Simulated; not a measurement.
Consider BN in the h-BN type structure (space group P6_3/mmc, No. 194; a = 2.506 Å, c = 6.615 Å).

Computed with PBE-D3(BJ), PAW, 420 eV (no spin-orbit coupling).

One change was made to it. Results:

| quantity | base | after |
|---|---|---|
| band gap (edges sampled on a k-mesh and lines; the true gap may be slightly smaller) | 4.24 eV | 4.31 eV |
| shortest interatomic distance | 1.447 Å | 1.449 Å |

**Question.** What was done to the base?
A) P = −1 GPa
B) P = 30 GPa
C) P = 18 GPa
D) P = 4.2 GPa
E) P = 9 GPa

**Answer.** A, P = −1 GPa. For comparison, the band gap in the other runs: P = 30 GPa gives 3.86 eV; P = 18 GPa gives 3.95 eV; P = 4.2 GPa gives 4.09 eV; P = 9 GPa gives 4.04 eV.

Relaxations can't break the symmetry they start with, and stability was not tested. The cell may lie outside the range where this phase exists.
